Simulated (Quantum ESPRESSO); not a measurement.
Output of a Quantum ESPRESSO run (abridged):

```
     G-vector sticks info
     --------------------
     sticks:   dense  smooth     PW     G-vecs:    dense   smooth      PW
     Sum        2145    2145    609                74893    74893   11363

     bravais-lattice index     =            1
     lattice parameter (alat)  =       9.1912  a.u.
     unit-cell volume          =     776.4611 (a.u.)^3
     number of atoms/cell      =            8
     number of atomic types    =            2
     number of electrons       =        92.00
     number of Kohn-Sham states=           55
     kinetic-energy cutoff     =      80.0000  Ry
     charge density cutoff     =     320.0000  Ry
     scf convergence threshold =      1.0E-11
     mixing beta               =       0.3000
     number of iterations used =            8  plain     mixing
     Exchange-correlation= PBE
                           (   1   4   3   4   0   0   0)

     crystal axes: (cart. coord. in units of alat)
               a(1) = (   1.000000   0.000000   0.000000 )
               a(2) = (   0.000000   1.000000   0.000000 )
               a(3) = (   0.000000   0.000000   1.000000 )

     reciprocal axes: (cart. coord. in units 2 pi/alat)
               b(1) = (  1.000000  0.000000  0.000000 )
               b(2) = (  0.000000  1.000000  0.000000 )
               b(3) = (  0.000000  0.000000  1.000000 )

     ./Si.upf
     Pseudo is Norm-conserving + core correction, Zval =  4.0
     Using radial grid of 1510 points,  6 beta functions with:

     ./Mo.upf
     Pseudo is Norm-conserving + core correction, Zval = 14.0
     Using radial grid of 1640 points,  6 beta functions with:

     atomic species   valence    mass     pseudopotential
     Si                4.00    28.08500     Si( 1.00)
     Mo               14.00    95.95000     Mo( 1.00)

     48 Sym. Ops., with inversion, found (24 have fractional translation)

   Cartesian axes

     site n.     atom                  positions (alat units)
         1        Si     tau(   1) = (   0.5000000   0.5000000   0.5000000  )
         2        Si     tau(   2) = (   0.0000000   0.0000000   0.0000000  )
         3        Mo     tau(   3) = (   0.0000000   0.5000000   0.2500000  )
         4        Mo     tau(   4) = (   0.0000000   0.5000000   0.7500000  )
         5        Mo     tau(   5) = (   0.2500000   0.0000000   0.5000000  )
         6        Mo     tau(   6) = (   0.7500000   0.0000000   0.5000000  )
         7        Mo     tau(   7) = (   0.5000000   0.2500000   0.0000000  )
         8        Mo     tau(   8) = (   0.5000000   0.7500000   0.0000000  )

     number of k points=    10  Gaussian smearing, width (Ry)=  0.0037
                       cart. coord. in units 2pi/alat
        k(    1) = (   0.1000000   0.1000000   0.1000000), wk =   0.1280000
        k(    2) = (   0.1000000   0.1000000   0.3000000), wk =   0.3840000
        k(    3) = (   0.1000000   0.1000000  -0.5000000), wk =   0.1920000
   [... 7 lines left out ...]

     Dense  grid:    74893 G-vectors     FFT dimensions: (  54,  54,  54)

     Initial potential from superposition of free atoms

     starting charge      91.9902, renormalised to      92.0000

     Self-consistent Calculation

     iteration #  1     ecut=    80.00 Ry     beta= 0.30
     Davidson diagonalization with overlap
     ethr =  1.00E-02,  avg # of iterations =  2.2

     Threshold (ethr) on eigenvalues was too large:
     Diagonalizing with lowered threshold

     Davidson diagonalization with overlap
     ethr =  7.26E-04,  avg # of iterations =  2.5

     total energy              =    -860.42389609 Ry
     estimated scf accuracy    <       0.77475031 Ry

     iteration #  2     ecut=    80.00 Ry     beta= 0.30
     Davidson diagonalization with overlap
     ethr =  8.42E-04,  avg # of iterations =  2.0

     total energy              =    -860.42080449 Ry
     estimated scf accuracy    <       0.15589958 Ry

     iteration #  3     ecut=    80.00 Ry     beta= 0.30
     Davidson diagonalization with overlap
     ethr =  1.69E-04,  avg # of iterations =  3.1

     total energy              =    -860.44482701 Ry
     estimated scf accuracy    <       0.02164696 Ry

   [... 10 blocks of this kind left out ...]

     iteration # 14     ecut=    80.00 Ry     beta= 0.30
     Davidson diagonalization with overlap
     ethr =  8.51E-12,  avg # of iterations =  4.4

     total energy              =    -860.44869157 Ry
     estimated scf accuracy    <          4.7E-10 Ry

     iteration # 15     ecut=    80.00 Ry     beta= 0.30
     Davidson diagonalization with overlap
     ethr =  5.10E-13,  avg # of iterations =  3.9

     End of self-consistent calculation

          k = 0.1000 0.1000 0.1000 (  9357 PWs)   bands (ev):

   -40.9702 -40.8561 -40.8561 -40.5250 -40.5250 -40.5224 -16.2074 -16.2074
   -16.0098 -15.2216 -15.2178 -15.2178 -14.8051 -14.7331 -14.7331 -14.6539
   -14.6539 -14.6394 -14.5890 -14.5547 -14.5547 -13.8371 -13.8288 -13.8288
     9.8968  11.2533  14.9282  14.9282  15.0586  15.1951  15.1951  15.2559
    15.9149  15.9149  16.3094  16.9027  16.9027  17.1652  17.3498  18.1369
    18.2508  18.2508  18.8662  18.8662  21.1669  21.1669  21.6230  22.3052
    22.3052  22.7205  22.7943  22.7946  22.9174  22.9869  22.9956

          k = 0.1000 0.1000 0.3000 (  9374 PWs)   bands (ev):

   -40.9387 -40.8728 -40.8046 -40.5950 -40.5247 -40.5235 -16.1919 -16.1318
   -15.7177 -15.2076 -15.2056 -15.1107 -14.8694 -14.7841 -14.7560 -14.6677
   -14.6450 -14.5970 -14.5826 -14.5770 -14.5578 -14.3056 -13.8336 -13.8304
    10.3497  11.1583  14.4087  14.8917  15.1351  15.2576  15.4750  15.6521
    16.1588  16.3947  16.5761  16.8476  16.9997  17.2182  17.5223  18.1235
    18.2248  18.2452  18.9250  18.9873  20.1641  20.7784  21.2697  21.6638
    22.0194  22.2046  22.2205  22.4026  22.4497  22.8204  22.8367

   [... 8 blocks of this kind left out ...]

     the Fermi energy is    20.1905 ev

!    total energy              =    -860.44869157 Ry
     estimated scf accuracy    <          7.4E-12 Ry
     smearing contrib. (-TS)   =      -0.00039005 Ry
     internal energy E=F+TS    =    -860.44830152 Ry

     The total energy is F=E-TS. E is the sum of the following terms:
     one-electron contribution =    -151.09032464 Ry
     hartree contribution      =     132.71669046 Ry
     xc contribution           =    -130.75871070 Ry
     ewald contribution        =    -711.31595664 Ry

     convergence has been achieved in  15 iterations

     Forces acting on atoms (cartesian axes, Ry/au):

     atom    1 type  1   force =     0.00000000    0.00000000    0.00000000
   [... zero for the other atoms too ...]

     Total force =     0.000000     Total SCF correction =     0.000000

          total   stress  (Ry/bohr**3)                   (kbar)     P=       72.62
   0.00049366   0.00000000   0.00000000           72.62        0.00        0.00
   0.00000000   0.00049366   0.00000000            0.00       72.62        0.00
   0.00000000   0.00000000   0.00049366            0.00        0.00       72.62

   JOB DONE.
```

Question: Write an input that gives this output.

Answer: Other spellings and defaults could give the same log, and not every line can be read from it. The input that was run (DFT, PBE, plane waves, PseudoDojo stringent norm-conserving (PBE) pseudopotentials):

```fortran
&CONTROL
 calculation = 'scf',
 prefix = 'SiMo3',
 outdir = './work',
 pseudo_dir = './',
 tprnfor = .true.,
 tstress = .true.,
/
&SYSTEM
 ibrav = 1,
 A = 4.8637850000,
 nat = 8,
 ntyp = 2,
 ecutwfc = 80,
 occupations = 'smearing',
 smearing = 'gauss',
 degauss = 0.0036749,
/
&ELECTRONS
 conv_thr = 1.0e-11,
 mixing_beta = 0.3,
/
ATOMIC_SPECIES
Si    28.0850  Si.upf
Mo    95.9500  Mo.upf
ATOMIC_POSITIONS {angstrom}
Si    2.4318925000    2.4318925000    2.4318925000
Si    0.0000000000    0.0000000000    0.0000000000
Mo    0.0000000000    2.4318925000    1.2159462500
Mo    0.0000000000    2.4318925000    3.6478387500
Mo    1.2159462500    0.0000000000    2.4318925000
Mo    3.6478387500    0.0000000000    2.4318925000
Mo    2.4318925000    1.2159462500    0.0000000000
Mo    2.4318925000    3.6478387500    0.0000000000
K_POINTS {automatic}
5 5 5  1 1 1
```

The starting cell comes from a database of computed structures (which also holds hypothetical and non-ambient phases and stackings), without a prior relaxation at this level. Its lattice was rescaled by a random factor within 2.5 % of one. Spin polarisation is off. With a pressure of about 7 GPa the cell is away from its equilibrium volume at this level.
